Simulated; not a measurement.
**A computed series for GaCuSe2: response to strain**

The reference is GaCuSe₂ in the chalcopyrite structure (space group I-42d, No. 122; a = 5.608 Å, c = 11.096 Å). Axes: x, y, z lie along a, b, c of the conventional cell.

Strains are applied to the cell and any free atomic positions relax; under biaxial strain the out-of-plane vector relaxes too.

Calculations: r2SCAN (plane waves to 500 eV, PAW, no SOC), earlier PAW set.

Notes on the quantities. pressure: mean of the normal stresses, compression positive.

| change | band gap | pressure | volume per atom |
|---|---|---|---|
| base | 0.57 eV | 0.0 kbar | 21.81 Å³ |
| biaxial strain −0.62 %, plane normal [001], relaxed out of plane | 0.60 eV | 3.6 kbar | 21.70 Å³ |
| biaxial strain +2.13 %, plane normal [001], relaxed out of plane | 0.48 eV | -11.4 kbar | 22.18 Å³ |
| isotropic strain −4.67 % | 1.29 eV | 141.0 kbar | 18.89 Å³ |
| uniaxial strain ε_xx = −5.24 % | 0.79 eV | 42.1 kbar | 20.67 Å³ |
| uniaxial strain ε_yy = −0.81 % | 0.61 eV | 5.8 kbar | 21.63 Å³ |
| uniaxial strain ε_zz = −3.32 % | ___ | ___ | 21.09 Å³ |
| tensor shear ε_xy = −3.86 % | 0.51 eV | 0.9 kbar | 21.78 Å³ |

Question: What belongs in the blanks?

Answer: 
- uniaxial strain ε_zz = −3.32 %, band gap: 0.71 eV
- uniaxial strain ε_zz = −3.32 %, pressure: 25.4 kbar

Stability against distortions was not tested. All final runs are without spin polarisation.

The program is a first-principles code.
